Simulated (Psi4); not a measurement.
Psi4 1.11, HF/def2-svp: Ga2(mu-H)2(F)4 ([F][GaH][F].[F][GaH][F]), 8 atoms. The geometry is a generated start, not checked to be a minimum at this level.

```yaml
task: energy
method: scf
basis: def2-svp
memory: 3 GB
maxiter: 100
keys_of_the_molecule_block: symmetry c1
scf_type: df (default)
e_convergence: 1e-06 (default)
d_convergence: 1e-06 (default)
basis_functions: 130
```

```xyz
8

Ga     1.0332    -0.9643     0.6604
Ga    -1.0260     0.9601    -0.6655
H     -0.8593     2.3937    -0.2992
F      2.1562    -0.2499     1.7557
F      0.7897     0.1489    -0.9434
H      0.8888    -2.4065     0.3206
F     -0.7857    -0.1790     0.9141
F     -2.1969     0.2970    -1.7426
```

With the defaults (damping_percentage = 0, guess = auto, which took SAD, diis_max_vecs = 10, scf_initial_accelerator = adiis, diis = true, level_shift = 0, level_shift_cutoff = 0.01) it converges in 9 SCF iterations. One run each on 2 threads, with these changes:
- scf_initial_accelerator = none
- damping_percentage = 60
- guess = sadno
- level_shift = 0.5, level_shift_cutoff = 0.001
- guess = huckel
- diis_max_vecs = 3
- guess = gwh
- damping_percentage = 60, scf_initial_accelerator = none, diis = false
- guess = core

Problem. Which of these changes keep the SCF from converging, or lead it to another solution?

Solution. No convergence: damping_percentage = 60 (the run ends without SCF convergence in 100 iterations). The rest reach the solution of the defaults.

| setting | SCF iterations | end |
|---|---|---|
| level_shift = 0.5, level_shift_cutoff = 0.001 | 8 | same solution |
| the defaults | 9 | same solution |
| guess = sadno | 9 | same solution |
| scf_initial_accelerator = none | 9 | same solution |
| guess = huckel | 9 | same solution |
| guess = gwh | 10 | same solution |
| diis_max_vecs = 3 | 10 | same solution |
| guess = core | 16 | same solution |
| damping_percentage = 60, scf_initial_accelerator = none, diis = false | 49 | same solution |
| damping_percentage = 60 | 100 | no convergence |
